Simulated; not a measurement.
Base system: CuI in the zinc blende structure (space group F-43m, No. 216; a = 5.939 Å).

Perturbation: Ag takes the place of Cu on all its sites; the structure is relaxed again.

Levels (PAW, earlier PAW set): PBEsol (420 eV, no spin-orbit coupling); r2SCAN (500 eV, no spin-orbit coupling).

The geometry is relaxed with PBEsol.

- PBEsol pressure: 0.00 GPa
- PBEsol lowest conduction level above the VBM at special points: Γ 1.20 eV; L 2.64 eV; X 3.43 eV; U 3.82 eV
- PBEsol hole mass: 0.18, 0.68, 0.68 mₑ (at Γ)

Task: What does r2SCAN give at this geometry for the pressure, lowest conduction level above the VBM at special points and hole mass?

Result: The pressure goes from zero to 1.96 GPa; the lowest conduction level above the VBM at special points goes from Γ 1.20 eV; L 2.64 eV; X 3.43 eV; U 3.82 eV to Γ 1.82 eV; L 3.22 eV; X 3.85 eV; U 4.29 eV; the hole mass (degenerate bands, along [100]) goes from 0.18, 0.68, 0.68 mₑ (at Γ) to 0.25, 0.69, 0.69 mₑ (at Γ).

Single points use the geometry relaxed with PBEsol. Their cutoffs differ, which shifts pressures a little. With I present, leaving out spin-orbit coupling can change the band edges. The levels and masses belong to the bands next to the band gap. Masses are band curvatures over ±0.01 Å⁻¹ around the edge. Whether these cells are dynamically stable was not tested. The final runs are not spin-polarised.
